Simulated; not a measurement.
The cell is built on a prototype and need not be the phase stable at ambient conditions.

By PBEsol, the system below comes out a metal.

Here is the system:

```
CELL_PARAMETERS angstrom
      3.91275     0.00000     0.00000
     -1.95638     3.38854     0.00000
      1.95638     1.12951     1.59737
ATOMIC_POSITIONS crystal
  Co 0.00000 0.00000 0.00000
  P  0.00000 0.50000 0.50000
```

Space group of this cell: Pm-3m, CsCl type. The cell was relaxed by PBE-D3(BJ).

Signs of the converged moments (0: under 0.4 μB), in the order of the atoms: 0 0.

The current flows along the normal of the first two printed cell vectors. No spin-orbit coupling; the value is a mean over 0.1 eV about the Fermi level. The run is spin-polarised; it started with a moment on Co and converged to a non-magnetic state. Antiferromagnetic orders were not tried.

Task: Predict the ballistic conductance per area from PBEsol.

Result: 1.3 × 10¹⁵ S/m² for both spins.
